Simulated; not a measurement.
Unnamed-code run on CaF2 (I4mm, 3 atoms in the cell): self-consistent single point

Level of theory: PBE (plane waves, PAW; the unnamed code).

Input:

Unnamed-code input:
```yaml
crystal:
  lattice:
    - [0.000000, 2.743650, 2.743650]
    - [2.743650, 0.000000, 2.743650]
    - [2.743650, 2.743650, 0.000000]
  atoms:
    - { symbol: Ca, position_ang: [-0.000000, -0.000000, 0.050000] }
    - { symbol: F, position_ang: [1.371825, 1.371825, 1.371825] }
    - { symbol: F, position_ang: [4.115475, 4.115475, 4.115475] }
basis:
  ecutwfc: 30.9 Ry
kpoints:
  mp_grid: { grid: [8, 8, 8] }
hamiltonian:
  xc: pbe
  pseudopotentials: { kind: paw }
scf:
  occupations: { method: fermi_dirac, width: 0.0015 Ry }
output:
  forces: true
  eigenvalues: true
  stress: true
```

Log, with long lists cut:

```
WARN dft: RAYON_NUM_THREADS=1 ignored (pool sized by the plan → 1); use --threads N
Pseudopotentials: kind: paw
Pseudopotential: Ca, paw, valence charge 10
Pseudopotential: F, paw, valence charge 7
Crystal: 3 atoms, lattice volume = 41.306 Å³
Basis set: ecut = 420.4159175005146 eV, 869 PW (Γ), exchange–correlation on 54×54×54 points (8 copies of the dense FFT grid, shifted against one another)
Bands: 16, of which v1, the nominal top of the filled ones, is band 12 counted from 1 (11 counted from 0)
Symmetry: 8 space group operations
Space group: I4mm (ITA 107), of the structure as read, at distance tolerance 3.5e-5 Å
k-points: 59 of 512 (time reversal used)
Initial density: superposition of atomic densities (neutral atoms: chi_scale 0, normalization atom), corrected by the library's trained network
Initial wavefunctions: pseudopotential atomic-orbital guess
Eigensolver: davidson
Functional: x = pbe(κ = 0.804, μ = 0.2195149727645171), c = pbe(β = 0.06672455060314922)
SCF iter   1: F=—  HF=-3439.803963 eV  |F-HF|=—  |Δ(HF+E_count)|=         —  Δρ=8.59e-4  dr2=1.88e-4  ethr=1.77e-3  ⟨swp⟩=7.1  Hψ=5948  notcnv=0
all-band conjugate gradients solve this SCF's bands
preconditioner: auto → none
SCF iter   2: F=—  HF=-3439.804323 eV  |F-HF|=—  |Δ(HF+E_count)|=   3.60e-4  Δρ=1.15e-3  dr2=4.00e-4  ethr=7.85e-7  ⟨swp⟩=2.2  Hψ=2322  notcnv=0
SCF iter   3: F=—  HF=-3439.804251 eV  |F-HF|=—  |Δ(HF+E_count)|=   7.19e-5  Δρ=4.15e-4  dr2=5.83e-5  ethr=7.85e-7  ⟨swp⟩=2.0  Hψ=1298  notcnv=0
SCF iter   4: F=—  HF=-3439.804107 eV  |F-HF|=—  |Δ(HF+E_count)|=   1.44e-4  Δρ=6.67e-5  dr2=9.95e-7  ethr=2.43e-7  ⟨swp⟩=2.1  Hψ=1485  notcnv=0
SCF iter   5: F=—  HF=-3439.804110 eV  |F-HF|=—  |Δ(HF+E_count)|=   3.38e-6  Δρ=1.99e-5  dr2=1.03e-7  ethr=4.15e-9  ⟨swp⟩=2.0  Hψ=1626  notcnv=0
SCF iter   6: F=-3439.804110 eV  HF=-3439.804110 eV  |F-HF|=1.18e-8  |Δ(HF+E_count)|=   6.56e-9  Δρ=7.08e-6  dr2=1.65e-8  ethr=4.17e-10  ⟨swp⟩=5.0  Hψ=4014  notcnv=0
SCF 1 converged in 6 iterations: F = -3439.804110 eV  dr2 = 1.65e-8
SCF converged after 6 iterations
Free energy (F): -3439.804110 eV
Harris-Foulkes:  -3439.804110 eV  (|F-HF|=1.18e-8)
Internal energy: -3439.804110 eV  (E = F + TS)
E sigma→0 (E₀):  -3439.804110 eV
Fermi energy:    6.819407 eV
--- Per-component energies (eV) ---
  E_band       = -189.862525
  E_kinetic    = 693.557845
  E_local      = -1800.499024  (includes V_loc(G=0)·N_el)
  E_nonlocal   = 210.078389
  E_hartree    = 641.128753
  E_xc         = -298.941286
  E_vxc        = -378.460235  (∫ρ·V_xc dr)
  E_paw        = -1259.528802  (= ΣΔE_a)
  E_vpaw       = -196.797162  (= ΣTr[D̂ρ^β])
  E_aug_tail   = 0.004102  (compensation charges beyond the density's cutoff)
  E_ewald      = -1625.604087
  E_smearing   = -0.000000  (= −TS)
  E_closure    = 0.000000  (closes the sum)
  Σ components = -3439.804110   (vs F -3439.804110, Δ=0.00e0)
--- Forces (eV/Å), atoms counted from 1 ---
  atom   1  Ca     0.00000000     0.00000000    -0.20138060
  atom   2  F     -0.00000000    -0.00000000     0.10069054
  atom   3  F      0.00000000     0.00000000     0.10069054
  max |Σ_I F_I| component: 4.87e-7 eV/Å
--- Stress (GPa, compression-positive) ---
        1.140064       0.000000       0.000000
        0.000000       1.140064       0.000000
        0.000000       0.000000       1.094894
  P = ⅓ Tr σ = 1.1250 GPa (11.250 kbar)
  The stress holds the Pulay correction. Without it, at fixed plane waves, as pw.x and ABINIT print it: P = 0.5653 GPa
--- Band table (eV; the first three rows and the last of 59) ---
  k-point 0: bands = ["-32.9024", "-16.7030", "-15.9555", "-13.8414", "-13.8414", "-13.8389", "1.1329", "1.1333", "1.1333", "2.9350", "2.9379", "2.9379", "10.4101", "12.3114", "12.3240", "14.3060"]
  k-point 1: bands = ["-32.8979", "-16.7417", "-15.9939", "-13.8472", "-13.8472", "-13.7713", "1.1943", "1.2021", "1.2634", "2.7600", "2.8678", "2.8687", "10.8063", "12.3428", "12.3535", "14.1599"]
  k-point 2: bands = ["-32.8871", "-16.8072", "-16.1177", "-13.8610", "-13.8594", "-13.6035", "1.3744", "1.3815", "1.5520", "2.3897", "2.6897", "2.6902", "11.7064", "12.4182", "12.4241", "13.9304"]
  k-point 58: bands = ["-32.8617", "-17.0234", "-16.2469", "-13.9386", "-13.9386", "-13.1957", "0.5412", "1.5660", "1.5660", "2.8392", "2.8392", "3.1910", "11.2861", "12.6486", "13.2012", "13.9702"]
```

The run converged in 6 iterations.

The starting cell has typed, rounded lattice constants, without a prior relaxation at this level. Its lattice was rescaled by up to half a per cent. One atom was moved a little off its site on purpose. The unnamed code's pressure includes its estimate of the finite-basis (Pulay) stress. Without the estimate this run gives 0.57 GPa.
